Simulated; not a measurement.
A working input for NaCuSe (P4/nmm, 6 atoms in the cell) (DFT, revPBE, plane waves, default PAW files made with PBE):

Input:
```yaml
# NaCuSe
crystal:
  lattice:
    - [4.100000, 0.000000, 0.000000]
    - [0.000000, 4.100000, 0.000000]
    - [0.000000, 0.000000, 6.820000]
  atoms:
    - { symbol: Se, position: [0.500000, 0.000000, 0.723000] }
    - { symbol: Se, position: [0.000000, 0.500000, 0.277000] }
    - { symbol: Na, position: [0.500000, 0.000000, 0.151000] }
    - { symbol: Na, position: [0.000000, 0.500000, 0.849000] }
    - { symbol: Cu, position: [0.000000, 0.000000, 0.500000] }
    - { symbol: Cu, position: [0.500000, 0.500000, 0.500000] }
kpoints:
  mp_grid: { grid: [4, 4, 3] }
hamiltonian:
  xc: revpbe
  pseudopotentials: { kind: paw }
scf:
  occupations: { method: cold, width: 0.136 eV }
output:
  forces: true
  eigenvalues: true
  stress: true
```

The run converged in 7 iterations: free energy E − TS (on the zero of these files) -27184.6831 eV; pressure 2.10 GPa; largest force (vector length) 0.210 eV/Å. Each of these slips is then made, one at a time:

(1)
```diff
-    - { symbol: Se, position: [0.500000, 0.000000, 0.723000] }
-    - { symbol: Se, position: [0.000000, 0.500000, 0.277000] }
-    - { symbol: Na, position: [0.500000, 0.000000, 0.151000] }
-    - { symbol: Na, position: [0.000000, 0.500000, 0.849000] }
-    - { symbol: Cu, position: [0.000000, 0.000000, 0.500000] }
-    - { symbol: Cu, position: [0.500000, 0.500000, 0.500000] }
+    - { symbol: Se, position: [2.050000, 0.000000, 4.930860] }
+    - { symbol: Se, position: [0.000000, 2.050000, 1.889140] }
+    - { symbol: Na, position: [2.050000, 0.000000, 1.029820] }
+    - { symbol: Na, position: [0.000000, 2.050000, 5.790180] }
+    - { symbol: Cu, position: [0.000000, 0.000000, 3.410000] }
+    - { symbol: Cu, position: [2.050000, 2.050000, 3.410000] }
```

(2)
```diff
+  max_iter: 2
```

Task: How does each altered input end?

Result: 
(1) Fractional and Cartesian coordinates mixed up. The run ended without a result after 21 iterations.
```
refused after 21 iterations: one_centre_occupation = 3.91e0 (threshold 2.00e0); read on the Na atom at site 3 (counted from 0), in its partial waves of l = 1. The loop had accepted its state. The figure is how many electrons the atom's PAW partial-wave expansion lays in one spin orbital inside its sphere. Of a state that the partial waves describe, [...]
```

(2) An iteration limit that is too low. The run ended unconverged after 2 iterations.
```
did not converge after 2 iterations: dr2 = 3.43e-2 (threshold 1.00e-7), under the density mixer `msr1`, which `scf.mixing.algorithm: auto` chose by the deck's other keys (type `scf.mixing.algorithm: msr1` to keep it); raise `scf.max_iter`, which need not help a stalled SCF, or adjust the mixing (`scf.mixing`) or, under a smearing, its width (`scf.o [...]
```

The starting cell comes from a database of published, mostly measured structures (it also holds non-ambient and calculated ones), without a prior relaxation at this level. Spin polarisation is off. The program's pressure includes its estimate of the finite-basis (Pulay) stress. A gap is left out here, as mesh or smearing make it unsure.

Left out of this page: 5 runs of the series outside the window shown, repeating another row's setting, or not comparable.
